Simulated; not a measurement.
# SnSe, response to strain

Consider SnSe in the rock salt structure (space group Fm-3m, No. 225; a = 6.060 Å). Axes: x, y, z lie along the cube axes.

Strains are applied to the cell and any free atomic positions relax; under biaxial strain the out-of-plane vector relaxes too.

Level of theory: PBE (PAW, spin-orbit coupling left out), earlier PAW set.

Notes on the quantities. energy relative to the base: free energy F; pressure: mean of the normal stresses, compression positive.

```json
[
 {"change": "base", "space group": "Fm-3m (No. 225)", "energy relative to the base": "0 meV/atom", "pressure": "0.0 GPa", "shortest interatomic distance": "3.030 Å"},
 {"change": "biaxial strain −0.70 %, plane normal [111], relaxed out of plane", "space group": "R-3m (No. 166)", "energy relative to the base": "+0.6 meV/atom", "pressure": "0.3 GPa", "shortest interatomic distance": "3.023 Å"},
 {"change": "biaxial strain +1.44 %, plane normal [111], relaxed out of plane", "space group": "R-3m (No. 166)", "energy relative to the base": "?", "pressure": "?", "shortest interatomic distance": "?"},
 {"change": "isotropic strain −0.31 %", "space group": "Fm-3m (No. 225)", "energy relative to the base": "+0.4 meV/atom", "pressure": "0.5 GPa", "shortest interatomic distance": "3.021 Å"},
 {"change": "tensor shear ε_xy = +0.83 %", "space group": "Immm (No. 71)", "energy relative to the base": "+0.4 meV/atom", "pressure": "0.0 GPa", "shortest interatomic distance": "3.030 Å"}
]
```

Question: Some entries are withheld; estimate them.

Answer: 
- biaxial strain +1.44 %, plane normal [111], relaxed out of plane, energy relative to the base: +2.6 meV/atom
- biaxial strain +1.44 %, plane normal [111], relaxed out of plane, pressure: -0.7 GPa
- biaxial strain +1.44 %, plane normal [111], relaxed out of plane, shortest interatomic distance: 3.045 Å

A case with no gap was solved on a k-mesh chosen for an insulator, which is coarse for it. Stability against distortions was not tested. All final runs are without spin polarisation.
